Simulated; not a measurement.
MgS (rock salt), cut as (100) film, 2 layers, bare; geometry relaxed with PBE. The relaxation kept the symmetry of its start, so a lower minimum of less symmetry isn't excluded. The in-plane lattice is held at the bulk value. The smallest surface cell admits no reconstruction. With PBE the gap on the k-mesh of the run is 3.20 eV. k-points: Γ-centred 7×7×1 mesh; occupations: Fermi-Dirac, 0.020 eV; spin polarisation not allowed. Spin-orbit coupling is left out.

Task: What gap does the program with HSE06 give on the same geometry and mesh?

Result: 4.20 eV, wider by 1.00 eV.
